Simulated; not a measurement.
# Step by step: reaction energy

This concerns the reaction energy. Reaction: 2 SnO (P4/nmm) → SnO2 (rutile) + Sn (grey tin). The sign is products less reactants.

SnO2 (rutile, P4₂/mnm), 6 atoms in the cell. Conventional cell: a = b = 4.793 Å, c = 3.230 Å, α = β = γ = 90.00°.

Sn (grey tin, Fd-3m), 2 atoms in the cell. Conventional cell: a = b = c = 6.5753 Å, α = β = γ = 90.00°.

SnO (P4/nmm), 4 atoms in the cell; metallic (partly filled levels) with PBE. Conventional cell: a = b = 3.837 Å, c = 4.760 Å, α = β = γ = 90.00°.

The program with PAW potentials; structures come from PBE+D3(BJ) relaxations, nuclei static, no net charge. The program runs with its default PAW set. Other levels take these structures. The lattices are those relaxed with PBE+D3(BJ), so at other levels the solids can be strained, which adds to the spread. Spin-orbit coupling is left out.

Total energies of the cells in eV, at zero smearing width. They compare only within one column; the weights balance every element.

| cell | atoms | weight | PBE+D3(BJ) | PBEsol |
|---|---|---|---|---|
| SnO2 (rutile) | 6 | +1 | -14319.24801 | -14143.05640 |
| Sn (grey tin) | 2 | +1 | -12049.00301 | -11899.50519 |
| SnO (P4/nmm) | 4 | −2 | -13184.30970 | -13021.41065 |

PBE+D3(BJ): (-14319.24801) + (-12049.00301) − 2 × (-13184.30970) = 0.368 eV; dividing by 2 gives 0.18 eV.

PBEsol: (-14143.05640) + (-11899.50519) − 2 × (-13021.41065) = 0.260 eV; dividing by 2 gives 0.13 eV.

What follows from the PBE+D3(BJ) value: Per mole of the reaction as written, 0.184 eV × 96.485 = 17.8 kJ.
